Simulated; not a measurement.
Several settings converged on a (001) slab of CdI2 (cut from a parent of space group no. 164; 6 atoms in the cell)

```xyz
6
Lattice="4.2612 0.0000 0.0000 -2.1306 3.6903 0.0000 0.0000 0.0000 24.3277" Properties=species:S:1:pos:R:3 pbc="T T T"
Cd     0.0000     0.0000     8.7167
I      0.0000     2.4602    10.4334
I      2.1306     1.2301     7.0000
Cd     0.0000     0.0000    15.6110
I      0.0000     2.4602    17.3277
I      2.1306     1.2301    13.8943
```

Base method: PBE (plane waves, PAW).

Base settings: basis.ecutwfc = 420 eV; kpoints.mp_grid.grid = 6 6 1; hamiltonian.xc = pbe; hamiltonian.pseudopotentials = {kind: paw} (the program's default PAW files); scf.occupations.method = fermi_dirac; scf.occupations.width = 0.01 eV.

The count of work is k-points × plane waves × bands × iterations; it is no time. 

**The k-point mesh**

Only quantities that move along the ladder and can be compared are tabulated.

| kpoints.mp_grid.grid | free energy less the last step's (meV/atom) | largest difference of a force vector from the last step's (eV/Å) | gap on the mesh (eV) | count of work / last |
|---|---|---|---|---|
| 2 2 1 | 289.17 | 0.122 | 2.349 | 0.061 |
| 3 3 1 | 44.76 | 0.008 | 2.676 | 0.091 |
| 4 4 1 | 8.21 | 0.002 | 2.417 | 0.12 |
| 5 5 1 | 1.76 | 0.001 | 2.543 | 0.15 |
| 6 6 1 | 0.42 | 0.000 | 2.419 | 0.21 |
| 7 7 1 | 0.10 | 0.000 | 2.475 | 0.24 |
| 8 8 1 | 0.03 | 0.000 | 2.410 | 0.34 |
| 9 9 1 | 0.01 | 0.000 | 2.446 | 0.41 |
| 10 10 1 | 0.00 | 0.000 | 2.409 | 0.42 |
| 12 12 1 | 0.00 | 0.000 | 2.410 | 0.65 |
| 14 14 1 | 0.00 | 0.000 | 2.412 | 0.91 |
| 17 17 1 | 0.00 | 0.000 | 2.419 | 1.0 |

Coarsest kpoints.mp_grid.grid that holds the free energy within 1 meV/atom of the last step, with all finer ones: 6 6 1, at 0.21 of the last step's count of work; the step before is off by 1.8 meV/atom.

Coarsest kpoints.mp_grid.grid that holds the forces within 0.01 eV/Å of the last step, with all finer ones: 3 3 1, at 0.091 of the last step's count of work; the step before is off by 0.12 eV/Å.

The gap on the mesh jumps up and down from mesh to mesh; it is no smooth measure of convergence.

**The depth of the slab**

On the (001) slab of CdI2 (cut from a parent of space group no. 164; 3 atoms in the cell), and deeper slabs.

The mesh stays at the base's, so the ladder's end is converged at best in this setting alone.

Only quantities that move along the ladder and can be compared are tabulated.

```tsv
atoms	gap on the mesh (eV)	count of work / last
3	2.499	0.13
6	2.419	0.32
9	2.393	0.62
12	2.383	1.0
```

Smallest size that holds the gap on the mesh within 0.02 eV of the last step, with all finer ones: 9; the step before is off by 0.036 eV.

On the base run: the starting cell has typed, rounded lattice constants, without a prior relaxation at this level. The slab is cut from that crystal, and its faces are unrelaxed. Its lattice was rescaled by up to half a per cent. Spin-orbit coupling is off. Spin polarisation is off, though cut faces can carry moments; a gap of a slab can lie between surface states.

Keys are those of the program.
